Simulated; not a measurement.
# Ga2O3 under a change: O on a Ga site (antisite), symmetric start

The reference is a 20-atom supercell of Ga2O3 in the corundum structure (space group R-3c, No. 167; a = 4.9846 Å, c = 13.4416 Å (hexagonal axes)) at its relaxed geometry.

Now apply this change: a neutral O on a Ga site (antisite), symmetric start, atoms relaxed at fixed cell.

The values are results of r2SCAN (PAW, no spin-orbit coupling), not measurements. Γ-centred 5×4×5 mesh, Fermi–Dirac width 0.01 eV.

```csv
quantity,base,changed,shift
pressure,0.0 GPa,7.4 GPa,+7.4 GPa
gap of the supercell,3.56 eV,0.90 eV,-2.666 eV
total moment of the cell,–,1.0 μB,–
energy gained by relaxation,–,3.04 eV,–
largest displacement of any atom (the substituted one included) from its site in the perfect cell,–,0.75 Å,–
shift of the substituted atom off its lattice site,–,0.75 Å,–
```

The defect's spin state is the one reached from the starting moments; another could lie lower. The cell is small, so the values are those of an ordered compound at a high defect concentration; dilute-limit values will differ. The O atom started on the Ga lattice site and moved off it to form an O–O bond of 1.19 Å with a neighbouring O, so the relaxed defect is an O–O pair and no longer a centred antisite; the defect cell has no symmetry (P1), so none held the atoms in place. Only this one start was relaxed, so a lower arrangement may exist. A gap here joins edges of opposite spin (a spin-flip gap). The defect cell is spin-polarised and ends with 1.0 μB.
